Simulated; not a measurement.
What tensor shear ε_xy = −2.33 % does to MnPd

The reference is MnPd (space group P4/mmm, No. 123; a = 2.935 Å, c = 3.346 Å; ferromagnetic; relaxed with 0.1 eV smearing). Axes: x, y, z lie along a, b, c of the conventional cell.

The change: tensor shear ε_xy = −2.33 % (engineering shear γ = -0.0466), atoms relaxed at fixed cell.

Calculations: PBEsol (plane waves to 420 eV, PAW, without spin-orbit coupling). Γ-centred 20×20×17 mesh, Fermi–Dirac width 0.1 eV.

```csv
quantity,base,changed,shift
volume per atom,14.41 Å³,14.40 Å³,-0.01 Å³
space group,P4/mmm (No. 123),Cmmm (No. 65),–
shortest interatomic distance,2.666 Å,2.628 Å,-0.0375 Å
energy relative to the base (free energy F),0 meV/atom,+7.1 meV/atom,+7.1 meV/atom
"pressure (mean of the normal stresses, compression positive)",0.0 GPa,0.3 GPa,+0.3 GPa
band gap,zero,zero,–
magnetic state,ferromagnetic,ferromagnetic,–
largest site moment,3.84 μB,3.82 μB,-0.02 μB
"stress (xx, yy, zz, yz, xz, xy; compression positive)",–,"(0.2, 0.2, 0.5, 0.0, 0.0, 3.4) GPa",–
```

The magnetic state is the one reached from the starting moments; the real material's order can differ, and small cells can't hold many antiferromagnetic ones. The cells carry an imposed strain or load. Whether these cells are dynamically stable was not tested.

The program is a quantum-chemistry and plane-wave code.
